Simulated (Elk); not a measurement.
Band structure of NiAgO2 (R-3m, 4 atoms in the cell).

```xyz
4
Lattice="1.5013 0.8668 6.1595 -1.5013 0.8668 6.1595 0.0000 -1.7336 6.1595" Properties=species:S:1:pos:R:3 pbc="T T T"
Ni     0.0000     0.0000     9.2392
Ag     0.0000     0.0000     0.0000
O      0.0000     0.0000    16.4105
O      0.0000     0.0000     2.0680
```
Moments meant for the start (each program seeds them in its own way; μB, in the order of the atoms Ni Ag O O): 2.0 0.0 0.0 0.0.

Level of theory: LDA (PW92), all-electron FP-LAPW, Elk's shipped species files, default APW+lo basis (Elk).

Settings: spinpol = true; stype = 0; swidth = 0.00367493 Ha; ngridk = 8 8 8; reducebf = 0.5; rmtscf = 0.83; nempty = 10 per atom; maxscl = 100; bfcmt = [[0.0, 0.0, -0.5], [0.0, 0.0, 0.0], [0.0, 0.0, 0.0], [0.0, 0.0, 0.0]].

The starting cell comes from a database of computed structures (which also holds hypothetical and non-ambient phases and stackings), without a prior relaxation at this level. The moments shrank to a small part of their start, a low-spin state that need not be the lowest. Values depend on the basis (sphere radii, cutoffs, local orbitals), which need not be converged.

Levels in eV from the Fermi level, bands 21 to 28 of the first spin channel:
| point | 21 | 22 | 23 | 24 | 25 | 26 | 27 | 28 |
|---|---|---|---|---|---|---|---|---|
| B | -1.94 | -1.49 | -0.96 | -0.07 | 0.19 | 5.13 | 5.98 | 7.90 |
| Z | -1.76 | -1.76 | -1.35 | 0.48 | 0.48 | 2.56 | 4.09 | 8.17 |
| Γ | -2.16 | -2.16 | -1.77 | 0.69 | 0.69 | 1.18 | 5.63 | 7.27 |
| X | -1.94 | -1.47 | -0.98 | -0.06 | 0.16 | 5.40 | 5.74 | 7.84 |

Bands cross the Fermi level along this path, so the cell is metallic at this level.

The net moment of the cell came out as 0.65 μB.
